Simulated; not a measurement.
Start from CuI in the zinc blende structure (space group F-43m, No. 216; a = 6.079 Å).

Structures relaxed with Kohn–Sham DFT with the PBE functional, run with PAW and 420 eV plane waves, spin-orbit coupling left out.

Base:

Simulated powder pattern, Cu Kα1, λ = 1.54056 Å (kinematic, ideal powder, no thermal factors, no anomalous dispersion; the 10 strongest lines at most, above 2 %, up to 2θ = 90°):

```tsv
2θ (°)	I/Imax (%)	hkl
25.35	100	(111)
29.36	7.8	(200)
42.00	71	(220)
49.70	46	(311)
52.07	2.1	(222)
60.90	11	(400)
67.05	18	(331)
69.03	3.0	(420)
76.74	23	(422)
82.35	14	(511)
```

It is then changed as follows: a fraction x = 0.5 of the Cu sites is given to Ag, ordered in a cell of 4 atoms (starting symmetry P-4m2) and fully relaxed.

Starting cell:

```xyz
4
Lattice="0.0000 -3.1827 -3.1827 0.0000 -3.1827 3.1827 -6.3655 0.0000 0.0000" Properties=species:S:1:pos:R:3 pbc="T T T"
I     -1.5914    -1.5914    -1.5914
I     -4.7741    -1.5914     1.5914
Cu     0.0000     0.0000     0.0000
Ag    -3.1827    -3.1827     0.0000
```

After the change:

Simulated powder pattern, Cu Kα1, λ = 1.54056 Å (kinematic, ideal powder, no thermal factors, no anomalous dispersion; the 10 strongest lines at most, above 2 %, up to 2θ = 90°):

```csv
2θ (°),I/Imax (%),hkl
24.26,100,(101)
39.92,49,(112)
40.58,25,(200)
46.68,14,(103)
47.84,31,(211)
58.74,8.2,(220)
63.54,11,(213)
72.04,6.6,(204)
73.39,16,(312)
79.04,6.9,(321)
```

The indices refer to each structure's own conventional cell; one index is shown for lines that coincide. The space group is now P-4m2 (No. 115).

These are small ordered cells, not random alloys; other orderings at the same x differ. Whether these cells are dynamically stable was not tested. The final runs are not spin-polarised.
